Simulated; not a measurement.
**What uniaxial strain ε_yy = −4.26 % does to MgS**

Take MgS in the rock salt structure (space group Fm-3m, No. 225; a = 5.1821 Å) as the base. Axes: x, y, z lie along the cube axes.

Perturbation: uniaxial strain ε_yy = −4.26 %, all other strain components held at zero, atoms relaxed at fixed cell.

Level of theory: PBEsol/PAW, without spin-orbit coupling. k-mesh 11×11×11 (Γ-centred); smearing 0.05 eV (Fermi–Dirac).

```csv
quantity,base,changed,shift
volume per atom,17.40 Å³,16.65 Å³,-0.741 Å³
space group,Fm-3m (No. 225),I4/mmm (No. 139),–
shortest interatomic distance,2.591 Å,2.481 Å,-0.110 Å
energy relative to the base (free energy F),0 meV/atom,+18 meV/atom,+18 meV/atom
"pressure (mean of the normal stresses, compression positive)",-0.01 GPa,4.07 GPa,+4.074 GPa
band gap,2.73 eV,2.61 eV,-0.12 eV
gap character,–,"indirect, Γ → M",–
smallest direct gap,3.69 eV,3.97 eV,+0.28 eV
electron mass,"0.53 mₑ along k, 0.29 mₑ across (at X)","0.49 mₑ along k, 0.31 mₑ across (at M)",–
"valence-band top at Γ (three highest levels, from the VBM)","0.00, 0.00, 0.00 eV","0.00, 0.00, -0.20 eV",–
"stress (xx, yy, zz, yz, xz, xy; compression positive)",–,"(1.91, 8.40, 1.91, 0.00, 0.00, 0.00) GPa",–
```

Masses are band curvatures over ±0.01 Å⁻¹ around the edge. Along k means along the line from Γ to the band edge. Whether these cells are dynamically stable was not tested. The base started in P3_121 and relaxed to Fm-3m at this level. Labels are those of the standard path for the cell's own space group.
